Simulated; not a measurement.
Effect of strain tensor (xx, yy, zz, yz, xz, xy) = (−1.15, +2.31, +2.29, +1.02, +0.11, −0.96) % on MnAl

Base system: MnAl in the CsCl type structure (space group Pm-3m, No. 221; a = 2.914 Å; ferromagnetic; a cell from a computed database, its experimental status unchecked; relaxed with 0.1 eV smearing). Axes: x, y, z lie along the cube axes.

Modification: the symmetric strain tensor [-0.0115 -0.0096 0.0011; -0.0096 0.0231 0.0102; 0.0011 0.0102 0.0229]; the atoms relax in the strained cell.

Computed with PBEsol, no spin-orbit coupling. k-mesh 20×20×20 (Γ-centred); smearing 0.1 eV (Fermi–Dirac).

The volume per atom rises by 0.42 Å³, from 12.37 Å³ to 12.79 Å³ and the space group changes from Pm-3m (No. 221) to P-1 (No. 2). The shortest interatomic distance drops by 0.011 bohr (4.768 bohr → 4.757 bohr) and the energy grows by 10 meV/atom. The band gap is still zero and the magnetic state stays ferromagnetic. The largest site moment is nearly the same (1.77 μB against 1.82 μB) and the stress (xx, yy, zz, yz, xz, xy; compression positive) amounts to (-4.7, -5.2, -5.1, -2.3, -0.3, 1.9) GPa.

Final structure:

```xyz
2
Lattice="2.8802 -0.0280 0.0032 -0.0280 2.9810 0.0297 0.0032 0.0297 2.9805" Properties=species:S:1:pos:R:3 pbc="T T T"
Mn     1.4277     1.4914     1.5067
Al     0.0000     0.0000     0.0000
```

The magnetic state is the one reached from the starting moments; the real material's order can differ, and small cells can't hold many antiferromagnetic ones. No phonon test of stability was made.
